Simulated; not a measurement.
## Relaxation of the atoms of Ag3O4 (P2_1/c, 14 atoms in the cell) at several settings

```
CELL_PARAMETERS angstrom
      3.57870     0.00000     0.00000
      0.00000     9.20790     0.00000
     -1.57767     0.00000     5.45348
ATOMIC_POSITIONS crystal
  O  0.96340 0.18810 0.17560
  O  0.03660 0.68810 0.32440
  O  0.03660 0.81190 0.82440
  O  0.96340 0.31190 0.67560
  Ag 0.71510 0.35800 0.95190
  Ag 0.28490 0.85800 0.54810
  Ag 0.28490 0.64200 0.04810
  Ag 0.71510 0.14200 0.45190
  O  0.51210 0.45010 0.22640
  O  0.48790 0.95010 0.27360
  O  0.48790 0.54990 0.77360
  O  0.51210 0.04990 0.72640
  Ag 0.00000 0.00000 0.00000
  Ag 0.00000 0.50000 0.50000
```

Base: PBEsol, default PAW files made with PBE. Its settings: basis.ecutwfc = 420 eV; kpoints.mp_grid.grid = 8 3 5; hamiltonian.xc = pbesol; hamiltonian.pseudopotentials = {kind: paw} (the program's default PAW files); scf.occupations.method = gaussian; scf.occupations.width = 0.2 eV. Starting volume 12.84 Å³ per atom.

Each line gives the change from the base single point and the result:

- atoms moved at random; scf.convergence.dr2_threshold: default (1e-07 eV) → 0.001 eV; relax: default → atoms; relax.f_tol: default → 0.03 eV/Å: pressure -0.16 GPa; largest force (vector length) 0.025 eV/Å; relaxation steps 3; free energy against the base single point -2.5 meV/atom.
- atoms moved at random; relax: default → atoms; relax.f_tol: default → 0.005 eV/Å: pressure -0.12 GPa; largest force (vector length) 0.004 eV/Å; relaxation steps 4; free energy against the base single point -2.6 meV/atom.
- atoms moved at random; relax: default → atoms; relax.f_tol: default → 0.1 eV/Å: pressure -0.15 GPa; largest force (vector length) 0.017 eV/Å; relaxation steps 3; free energy against the base single point -2.6 meV/atom.

The starting cell comes from a database of published, mostly measured structures (it also holds non-ambient and calculated ones), without a prior relaxation at this level. The program's pressure includes its estimate of the finite-basis (Pulay) stress. All runs are without spin polarisation, although each formula unit has an odd number of electrons (formally one Ag(II), d⁹, beside two Ag(III)), so a magnetic state may lie lower and was not tried. The run gives no clean gap (levels at the Fermi energy touch, overlap or are partly filled at this smearing), which in a non-magnetic run does not show that the compound is a metal.

Keys are those of the program.
